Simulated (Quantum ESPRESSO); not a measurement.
A short convergence ladder for CaSi₂ (P-3m1, 3 atoms in the cell)

```xyz
3
Lattice="3.8650 0.0000 0.0000 -1.9325 3.3472 0.0000 0.0000 0.0000 4.8931" Properties=species:S:1:pos:R:3 pbc="T T T"
Ca     0.0000     0.0000     0.0000
Si     1.9325     1.1157     2.8594
Si     0.0000     2.2314     2.0337
```

Base method: LDA (PZ), PSlibrary ultrasoft (LDA) pseudopotentials (plane waves; Quantum ESPRESSO).

Base settings: ecutwfc = 50 Ry; ecutrho = 300 Ry; occupations = smearing; smearing = gaussian; degauss = 0.0073499 Ry; potentials = {Ca: Ca.pz-spn-rrkjus_psl.1.0.0.UPF, Si: Si.pz-n-rrkjus_psl.1.0.0.UPF}; K_POINTS = automatic 5 5 3 0 0 0; conv_thr = 1e-10 Ry; mixing_beta = 0.3.

Core times come from one kind of shared machine, to one figure; runs under 30 s give none.

**Zone-centre phonons against the SCF threshold**

In this ladder: ph.x.tr2_ph = 1e-14; ph.x.fildyn = dyn.G; dynmat.x.fildyn = dyn.G; dynmat.x.asr = crystal.

The mesh stays at the base's, so the ladder's end is converged at best in this setting alone.

Frequencies are those of the unrelaxed cell, without the LO-TO term of polar crystals.

Only quantities that move along the ladder and can be compared are tabulated.

| conv_thr | lowest optical frequency (cm⁻¹) | core time / last (rough) |
|---|---|---|
| 7.3e-05 Ry | 186.6 | 0.8 |
| 7.3e-07 Ry | 181.9 | 0.9 |
| 7.3e-09 Ry | 180.3 | 1 |
| 7.3e-13 Ry | 180.3 | 1 |

Coarsest conv_thr that holds the lowest optical frequency within 2 cm⁻¹ of the last step, with all finer ones: 7.3e-07 Ry; the step before is off by about 6 cm⁻¹.

On the base run: the starting cell comes from a database of computed structures (which also holds hypothetical and non-ambient phases and stackings), without a prior relaxation at this level. Its lattice was rescaled by up to half a per cent. Without a gap this mesh is coarse (it stands for a supercell whose shortest vector is 15 Å).
